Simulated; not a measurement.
Here is the system:

```
CELL_PARAMETERS angstrom
      4.90630     0.00000     0.00000
      0.00000     4.90630     0.00000
      2.45315    -2.45315     2.42828
ATOMIC_POSITIONS crystal
  Ba 0.00000 0.00000 0.00000
```

No spin polarisation.

All numbers come from PBEsol/PAW, spin-orbit coupling left out. k-mesh 19×19×19 (Γ-centred); smearing 0.1 eV (Fermi–Dirac).

Task: Estimate the mean in-plane stress (compression positive).

Result: -0.05 GPa.

Task: Predict the band gap.

Result: Zero.

The cells carry an imposed strain or load. Stability against distortions was not tested. The cell was made from Ba in the bcc (W type) structure (space group Im-3m, No. 229) by this change: biaxial strain +0.50 %, plane normal [001], relaxed out of plane.
